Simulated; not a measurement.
Start from ZrO$_{2}$ in the fluorite structure (space group Fm-3m, No. 225).

```cif
data_O2Zr
_chemical_formula_sum 'Zr1 O2'
_space_group_name_H-M_alt 'P 1'
_space_group_IT_number 1
_cell_length_a 3.61747
_cell_length_b 3.61747
_cell_length_c 3.61747
_cell_angle_alpha 60.000
_cell_angle_beta 60.000
_cell_angle_gamma 60.000
loop_
_space_group_symop_operation_xyz
  'x, y, z'
loop_
_atom_site_label
_atom_site_type_symbol
_atom_site_fract_x
_atom_site_fract_y
_atom_site_fract_z
_atom_site_occupancy
Zr1 Zr 0.00000 0.00000 0.00000 1
O1 O 0.25000 0.25000 0.25000 1
O2 O 0.75000 0.75000 0.75000 1
```

The other end (x = 1) is HfO2 in the fluorite structure (space group Fm-3m, No. 225): 11.04 Å³/atom, gap 3.75 eV; this end may not be an ambient phase.

Calculations: PBE, no spin-orbit coupling.

For the base:

The band gap is 3.32 eV.

One thing is altered: Hf replaces 33.3 % of the Zr, ordered in a cell of 9 atoms (starting symmetry I4/mmm) and fully relaxed.

Starting cell:

```
CELL_PARAMETERS angstrom
      0.00000    -2.55490    -2.55490
      0.00000    -2.55490     2.55490
     -7.66471     2.55490     0.00000
ATOMIC_POSITIONS crystal
  Zr 0.00000 0.00000 0.00000
  Hf 0.33333 0.33333 0.66667
  Zr 0.66667 0.66667 0.33333
  O  0.41667 0.91667 0.83333
  O  0.75000 0.25000 0.50000
  O  0.08333 0.58333 0.16667
  O  0.25000 0.75000 0.50000
  O  0.58333 0.08333 0.16667
  O  0.91667 0.41667 0.83333
```

Problem. What happens to the mean first-shell distances, band gap and gap character?

Solution. The mean first-shell distances comes out as Zr–O 2.214 Å (end compound 2.215 Å), Hf–O 2.209 Å (end compound 2.207 Å); the band gap grows by 0.04 eV, from 3.32 eV to 3.36 eV; the gap character (in this cell's own zone, which can be folded) comes out as indirect, X → Γ.

These are small ordered cells, not random alloys; other orderings at the same x differ. Spin-orbit coupling, missing from the scalar runs, can matter with Hf. No phonon test of stability was made. This is not the structure that ZrO2 has at room temperature and ambient pressure. This is not the structure that HfO2 has at room temperature and ambient pressure. k-point labels follow each cell's own Brillouin zone.
